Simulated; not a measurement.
The reference is ZrS$_{2}$ in the CdI2 type structure (space group P-3m1, No. 164; a = 3.635 Å, c = 5.720 Å; layered, stacked along the Cartesian z axis). Axes: x lies along a and z along c of the hexagonal cell.

Modification: uniaxial strain ε_xx = −0.89 %, all other strain components held at zero; the atoms relax in the strained cell.

Levels (PAW): PBE-D3(BJ) (420 eV, no SOC); r2SCAN (500 eV, no spin-orbit coupling); HSE06 (420 eV, no spin-orbit coupling); PBE+SOC (420 eV, noncollinear with spin-orbit coupling).

One geometry, relaxed with PBE-D3(BJ), under each level:

The valence-band top lists the three highest levels at Γ (Kramers pairs under SOC), from the VBM.

| level | band gap | lowest conduction level above the VBM at special points | valence-band top at Γ |
|---|---|---|---|
| PBE-D3(BJ) | 0.60 eV | M₂ 0.60 eV; L₂ 0.63 eV; V₂ 0.83 eV; Y₂ 0.84 eV | 0.00, -0.19, -0.24 eV |
| r2SCAN | 0.90 eV | M₂ 0.90 eV; L₂ 0.93 eV; V₂ 1.13 eV; Y₂ 1.13 eV | – |
| HSE06 | ___ | ___ | – |
| PBE+SOC | 0.59 eV | M₂ 0.59 eV; L₂ 0.62 eV; V₂ 0.82 eV; Y₂ 0.83 eV | 0.00, -0.18, -0.29 eV |

Q: Give the withheld HSE06 results. Under HSE06 the special points are M₂, L₂, V₂ and Γ only; Y₂ was not computed.

A: 
- HSE06, band gap: 1.35 eV
- HSE06, lowest conduction level above the VBM at special points: M₂ 1.35 eV; L₂ 1.39 eV; V₂ 1.58 eV; Γ 2.25 eV

Single points use the geometry relaxed with PBE-D3(BJ). The hybrid gap comes from the SCF mesh plus the semilocal run's edge points and a few special points and is an upper bound. The spin-orbit shifts are approximate. Stability against distortions was not tested. k-point labels follow each cell's own Brillouin zone.
